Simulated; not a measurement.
Structures of equal composition on the (111) surface of fcc Ir: a layer of Ti in place of the second plane; a layer of Ti in place of the third plane. The slabs share one bottom face, and each structure is named by its start. These are constructed structures in small cells; real faces may alloy, dewet or reconstruct in larger ones, and not all known structures of the face are among them. Slabs of about 11 Å, Fermi-Dirac smearing of 0.1 eV. Bottom of the slabs: a bare face, its two planes held. Relaxed from the named starts with such symmetry as they have, on meshes of like density; energies extrapolated to zero smearing; spin only where a row says so; no spin-orbit coupling, no U. Brackets mark spin-polarised runs, whose order is one that fits the cell.

All values below come from PBE (plane waves to 420 eV, PAW).

Task: Order them by energy per 1x1 cell (lowest first) at the level PBE.

Result: a layer of Ti in place of the second plane (0.000 eV), a layer of Ti in place of the third plane (0.672 eV)
